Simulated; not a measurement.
## ZrC: response to strain

Start from ZrC in the rock salt structure (space group Fm-3m, No. 225; a = 4.709 Å; relaxed with 0.1 eV smearing). Axes: x, y, z lie along the cube axes.

Strains are applied to the cell and any free atomic positions relax.

Method: plane-wave PAW DFT at the PBE level (unnamed code 420 eV), scalar-relativistic without spin-orbit coupling.

Notes on the quantities. pressure: mean of the normal stresses, compression positive; energy relative to the base: free energy F.

```json
[
 {"variant": "base", "pressure": "0.0 GPa", "volume per atom": "13.05 Å³", "energy relative to the base": "0 meV/atom"},
 {"variant": "uniaxial strain ε_zz = −3.00 %", "pressure": "…", "volume per atom": "12.66 Å³", "energy relative to the base": "+19 meV/atom"},
 {"variant": "uniaxial strain ε_zz = −2.50 %", "pressure": "6.2 GPa", "volume per atom": "12.72 Å³", "energy relative to the base": "+13 meV/atom"},
 {"variant": "uniaxial strain ε_zz = −2.00 %", "pressure": "…", "volume per atom": "12.79 Å³", "energy relative to the base": "+8.1 meV/atom"},
 {"variant": "uniaxial strain ε_zz = −1.00 %", "pressure": "2.3 GPa", "volume per atom": "12.92 Å³", "energy relative to the base": "+1.9 meV/atom"},
 {"variant": "uniaxial strain ε_zz = −0.50 %", "pressure": "1.1 GPa", "volume per atom": "12.99 Å³", "energy relative to the base": "+0.5 meV/atom"},
 {"variant": "uniaxial strain ε_zz = +0.50 %", "pressure": "-1.1 GPa", "volume per atom": "13.12 Å³", "energy relative to the base": "+0.5 meV/atom"},
 {"variant": "uniaxial strain ε_zz = +1.50 %", "pressure": "-3.1 GPa", "volume per atom": "13.25 Å³", "energy relative to the base": "+4.0 meV/atom"},
 {"variant": "uniaxial strain ε_zz = +2.00 %", "pressure": "…", "volume per atom": "13.31 Å³", "energy relative to the base": "+7.0 meV/atom"},
 {"variant": "uniaxial strain ε_zz = +3.00 %", "pressure": "-5.8 GPa", "volume per atom": "13.44 Å³", "energy relative to the base": "+15 meV/atom"}
]
```

Problem. Complete the table.

Solution. 
- uniaxial strain ε_zz = −3.00 %, pressure: 7.6 GPa
- uniaxial strain ε_zz = −2.00 %, pressure: 4.9 GPa
- uniaxial strain ε_zz = +2.00 %, pressure: -4.1 GPa

Stability against distortions was not tested. The final runs are not spin-polarised.
